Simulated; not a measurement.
**The plane-wave cutoff converged on SrHI (P4mm, 6 atoms in the cell)**

```
SrHI
1.0
    4.30244     0.00000     0.00000
    0.00000     4.30244     0.00000
    0.00000     0.00000     9.12510
Sr H I
2 2 2
Direct
  0.00000   0.50000   0.15016
  0.50000   0.00000   0.85532
  0.50000   0.50000   0.00000
  0.00000   0.00000   0.00000
  0.00000   0.50000   0.68477
  0.50000   0.00000   0.31523
```

Base method: PBEsol, default PAW files made with PBE (plane waves).

Base settings: basis.ecutwfc = 30.9 Ry; kpoints.mp_grid.grid = 5 5 2; hamiltonian.xc = pbesol; hamiltonian.pseudopotentials = {kind: paw} (the program's default PAW files); scf.occupations.method = fixed.

The count of work is k-points × plane waves × bands × iterations; it is no time. Core times come from one kind of shared machine, to one figure; runs under 30 s give none.

**The cutoff for other potential files**

Level: DFT, PBEsol, plane waves, harder PAW files (source: dft) made with PBE.

In this ladder: hamiltonian.pseudopotentials = {kind: paw, source: dft}.

The second cell is the first with its lattice scaled by 0.98.

The mesh stays at the base's, so the ladder's end is converged at best in this setting alone.

Only quantities that move along the ladder and can be compared are tabulated.

```tsv
basis.ecutwfc	free energy less the last step's (meV/atom)	energy of the compressed cell less the first (meV/atom)	pressure without the Pulay estimate (GPa)	largest difference of a force vector from the last step's (eV/Å)	count of work / last
26.5 Ry	107.18	-8.60	-6.41	0.009	0.11
32.3 Ry	9.10	-8.84	-2.02	0.002	0.15
41.2 Ry	1.38	-8.90	-1.66	0.001	0.21
50 Ry	0.36	-8.92	-1.64	0.000	0.28
58.8 Ry	0.16	-8.93	-1.63	0.000	0.35
70.6 Ry	0.11	-8.93	-1.63	0.000	0.47
88.2 Ry	0.05	-8.93	-1.63	0.000	0.65
117.6 Ry	0.00	-8.93	-1.63	0.000	1.0
```

Coarsest basis.ecutwfc that holds the forces within 0.005 eV/Å of the last step, with all finer ones: 32.3 Ry, at 0.15 of the last step's count of work; the step before is off by 0.009 eV/Å.

Coarsest basis.ecutwfc that holds the energy of the compressed cell less the first within 0.2 meV/atom of the last step, with all finer ones: 32.3 Ry, at 0.15 of the last step's count of work; the step before is off by 0.33 meV/atom.

Coarsest basis.ecutwfc that holds the pressure without the Pulay estimate within 0.2 GPa of the last step, with all finer ones: 41.2 Ry, at 0.21 of the last step's count of work; the step before is off by 0.39 GPa.

The energy difference between the two cells stays within 1 meV/atom of the last step's from 26.5 Ry on, the total only from 50 Ry on: much of the error is common to both cells and cancels.

At the lowest cutoff the pressure without the Pulay estimate lies 4.8 GPa under the last step's, the usual sign of Pulay stress in an incomplete plane-wave basis.

**The relaxed cell against the cutoff**

On SrHI (P4/nmm, 6 atoms in the cell): atoms on their sites.

In this ladder: relax = cell and atoms.

The mesh stays at the base's, so the ladder's end is converged at best in this setting alone.

Only quantities that move along the ladder and can be compared are tabulated.

| basis.ecutwfc | relaxed volume (Å³/atom) | relaxation steps | core time / last (rough) |
|---|---|---|---|
| 15.4 Ry | 26.640 | 99 | 1 |
| 21.7 Ry | 25.175 | 34 | 0.9 |
| 26.1 Ry | 25.105 | 11 | – |
| 30.9 Ry | 25.113 | 9 | 0.3 |
| 37.1 Ry | 25.068 | 9 | 0.3 |
| 46.3 Ry | 25.059 | 9 | 0.8 |
| 61.7 Ry | 25.058 | 9 | 1 |

Coarsest basis.ecutwfc that holds the relaxed volume within 0.025 Å³/atom of the last step, with all finer ones: 37.1 Ry, at about 0.3 of the last step's time; the step before is off by 0.056 Å³/atom.

At the lowest cutoff the cell relaxes to a volume 6.3 % larger than at the highest. The program relaxes on a stress corrected for the finite basis.

On the base run: the starting cell comes from a database of computed structures (which also holds hypothetical and non-ambient phases and stackings), without a prior relaxation at this level. Its lattice was rescaled by up to half a per cent. One atom was moved a little off its site on purpose.

Left out of this page: 1 run of the series failed or unconverged.

Keys are those of the program.
